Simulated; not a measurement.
The parent structure is SiS₂ (space group I-42d, No. 122).

```yaml
crystal:
  lattice:
    - [-2.77797, 2.77797, 4.34724]
    - [2.77797, -2.77797, 4.34724]
    - [2.77797, 2.77797, -4.34724]
  atoms:
    - { symbol: Si, position: [0.75000, 0.25000, 0.50000] }
    - { symbol: Si, position: [0.00000, 0.00000, 0.00000] }
    - { symbol: S, position: [0.09259, 0.12500, 0.46759] }
    - { symbol: S, position: [0.87500, 0.34259, 0.96759] }
    - { symbol: S, position: [0.65741, 0.62500, 0.53241] }
    - { symbol: S, position: [0.37500, 0.90741, 0.03241] }
```

Cartesian axes are those of the cell as printed.

Method: r2SCAN, no spin-orbit coupling, earlier PAW set.

Strains are applied to the cell and any free atomic positions relax; under biaxial strain the out-of-plane vector relaxes too.

One change was made to it. Results:

```tsv
quantity	base	after
electron mass	0.38 mₑ along c, 0.61 mₑ across (at Γ)	0.39 mₑ along z, 0.58 mₑ across (at Γ)
energy relative to the base (free energy F)	0 meV/atom	+3.5 meV/atom
```

Task: Which change produced these results?
A) strain tensor (xx, yy, zz, yz, xz, xy) = (+1.15, +0.96, +0.23, +0.50, −0.29, +0.81) %
B) biaxial strain −1.06 %, plane normal [001], relaxed out of plane
C) tensor shear ε_yz = −0.50 %
D) strain tensor (xx, yy, zz, yz, xz, xy) = (−1.69, −0.01, +1.66, −0.94, +0.19, +1.77) %

Result: D, strain tensor (xx, yy, zz, yz, xz, xy) = (−1.69, −0.01, +1.66, −0.94, +0.19, +1.77) %. For comparison, the electron mass in the other runs: strain tensor (xx, yy, zz, yz, xz, xy) = (+1.15, +0.96, +0.23, +0.50, −0.29, +0.81) % gives 0.39 mₑ along z, 0.65 mₑ across (at Γ); biaxial strain −1.06 %, plane normal [001], relaxed out of plane gives 0.39 mₑ out of plane, 0.58 mₑ in plane (at Γ); tensor shear ε_yz = −0.50 % gives 0.38 mₑ along z, 0.61 mₑ across (at Γ).

The levels and masses belong to the bands next to the band gap. Effective masses come from finite differences of ±0.01 Å⁻¹. Whether these cells are dynamically stable was not tested.
